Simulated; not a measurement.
Functionals compared on a slab of composition Si4F (10 atoms a cell, 13.5 Å from the lowest to the highest atom), built from the crystal Si of space group 227, at the in-plane lattice given, in the program (plane waves, PAW). The structure was relaxed with PBE; the other rows are single points on it. Cutoff 420 eV (500 eV for r2SCAN). All three functionals used the mesh 6x6x1.

End structure:

```xyz
10
Lattice="3.8396 0.0000 0.0000 1.9198 3.3252 0.0000 0.0000 0.0000 32.5000" Properties=species:S:1:pos:R:3 pbc="T T T"
Si     1.9198     1.1084     9.5910
Si     3.8396     2.2168    10.3581
Si     3.8396     2.2168    12.7252
Si     0.0000     0.0000    13.5225
Si     0.0000     0.0000    15.8863
Si     1.9198     1.1084    16.6836
Si     1.9198     1.1084    19.0507
Si     3.8396     2.2168    19.8178
F      1.9198     1.1084     7.9706
F      3.8396     2.2168    21.4382
```

Set-up: 10 atoms; mesh 6x6x1; 0.025 eV smearing; dipole correction on; all atoms relaxed; held to the start's symmetry, so lower structures may exist; no spin, no spin-orbit, no U. These notes are the PBE run's.

```tsv
functional	gap of the slab on its k-mesh (eV)	highest filled level below the top vacuum level (eV)	rough cost of the single point
PBE	0.83	6.53	–
r2SCAN	1.04	6.73	roughly 30 core-seconds
HSE06	…	…	around 10 core-minutes (rough)
```

Q: Some entries are withheld; supply them.

A: 
- HSE06, gap of the slab on its k-mesh (eV): 1.45
- HSE06, highest filled level below the top vacuum level (eV): 7.12

The program is an electronic-structure code.
